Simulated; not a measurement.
# PbTe: energy against volume

PbTe (rock salt, Fm-3m, 32.456 Å³/atom at rest, cube axes along x, y and z) under an equal strain ε along all three axes. LDA in a plane-wave DFT program (PAW, default set), 420 eV, 9×9×9 Γ-centred mesh, Fermi-Dirac smearing 0.05 eV; ions are relaxed within the symmetry of each cell.

Here V stands for volume and E for E less E0.

```csv
volume (Å³/atom),E less E0 (meV/atom),pressure (GPa)
29.621,?,?
30.547,19.10,3.39
31.017,10.55,2.45
31.492,4.61,1.57
31.971,1.13,0.76
32.456,0.00,0.00
32.945,1.10,-0.71
33.439,4.29,-1.36
33.938,9.49,-1.97
34.442,16.57,-2.53
```

Taking the third-order Birch-Murnaghan form, a cubic in V^(-2/3) for E over the 9 complete rows: With u = V^(-2/3) - 0.0983, the rows have u = 0.0040342, 0.0029978, 0.0019767, 0.0009726, -0.0000189, -0.0009938, -0.0019546, -0.0029013, -0.0038342. Least squares gives E = 0.004 + 41.2·u + 1150146·u² + 3238200·u³. Residuals (row less fit): -0.001, -0.001, 0.006, -0.005, -0.004, 0.004, -0.003, 0.003, -0.002; standard error 0.005 (degrees of freedom: 5). Its minimum lies at u = -0.0000179, so V0 = (0.0982821)^(-3/2) = 32.46. There d²E/du² = 2300000 and d³E/du³ = 1.943e7, so B0 = (4/9) × 32.46^(-7/3) × 2300000 × 0.160218 = 48.7 GPa (the last factor turns the table's units into GPa).

Problem. Estimate the missing E (V = 29.621); what did the run itself give?

Solution. u = 0.0061560, so E = 0.004 + 41.2 × 0.0061560 + 1150146 × 0.0061560² + 3238200 × 0.0061560³ = 44.599 meV/atom. The calculation gives 44.55 meV/atom, 0.049 meV/atom below the prediction (0.1 % of the range of E in the table). The row lies outside the fitted rows, so this is an extrapolation. The fitted rows scatter only by rounding.

Other structures, which can take over under pressure, weren't tried. Rows are the converged runs of the series near zero and its far end; series whose fitted rows scatter by over a few per cent of the range, as at a crossing or softening among them, aren't shown in this form.
